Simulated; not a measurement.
The reference is YN in the rock salt structure (space group Fm-3m, No. 225; a = 4.8957 Å). Axes: x, y, z lie along the cube axes.

Method: r2SCAN (PAW, no SOC).

Now apply this change: the cell is scaled by 1.0150 in all directions, atoms relaxed at fixed cell.

Problem. Predict the stress tensor and what it implies for the stiffness.

Solution. Stress of the strained cell less that of the base (GPa, compression positive):
```
  -6.90    0.00    0.00
   0.00   -6.90    0.00
   0.00    0.00   -6.90
```

Then B = −ΔP/(ΔV/V₀) with ΔV/V₀ = 0.0457 gives secant stiffness values (nonlinear terms included at this strain): B ≈ 151 GPa.

As a check, the harmonic strain energy −½ V₀ Δσ:ε is 14 meV/atom; the computed energy rise is 15 meV/atom.

No phonon test of stability was made.
